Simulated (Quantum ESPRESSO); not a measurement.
# Do energy and pressure agree? Two volumes of AlN (R3m, 2 atoms in the cell)

```yaml
crystal:
  lattice:
    - [0.00000, 2.20095, 2.20095]
    - [2.20095, 0.00000, 2.20095]
    - [2.20095, 2.20095, 0.00000]
  atoms:
    - { symbol: Al, position: [0.00656, 0.00656, 0.00656] }
    - { symbol: N, position: [0.25000, 0.25000, 0.25000] }
```

Computed with PBEsol, PseudoDojo standard norm-conserving (PBESOL) pseudopotentials (plane waves; Quantum ESPRESSO).

Settings: ecutwfc = 204 Ry; occupations = smearing; smearing = fd; degauss = 0.0036749 Ry; potentials = {Al: Al.upf, N: N.upf}; K_POINTS = automatic 7 7 7 0 0 0; conv_thr = 1e-09 Ry; mixing_beta = 0.5. This cutoff ends a ladder whose last two steps agree within 1 meV/atom.

The second cell is the first with its lattice scaled by 0.98, at the same fractional positions.

The starting cell has typed, rounded lattice constants, without a prior relaxation at this level. Its lattice was rescaled by up to half a per cent. One atom was moved a little off its site on purpose.

| cell | volume (Å³/atom) | pressure (GPa) | F less the first cell's (meV/atom) |
|---|---|---|---|
| first | 10.6618 | -3.05 | 0.00 |
| second | 10.0348 | 9.83 | ? |

Problem. Estimate the energy of the second cell from the pressures, and the bulk modulus between the two volumes.

Solution. With P = −dF/dV, the trapezoid gives ΔF ≈ −(P₁ + P₂)/2 · ΔV = −(3.390 GPa) · (-0.6270 Å³) = 13.27 meV/atom (1 eV/Å³ = 160.22 GPa). The modulus at fixed fractional positions is B = −ΔP/Δln V = 213 GPa, a mean over the interval. P(V) is curved, so the trapezoid lies high by about |ΔV|³·B·(1 + B′)/(12·V̄²) = 1.27 meV/atom for an assumed B′ = 4, which leaves 12.00 meV/atom. The runs gave 12.05 meV/atom, a miss of 0.05 meV/atom. Cases were kept where this miss is small, so the page shows the method and is no test of it.

Left out of this page: 15 runs of the series outside the window shown, repeating another row's setting, or not comparable.
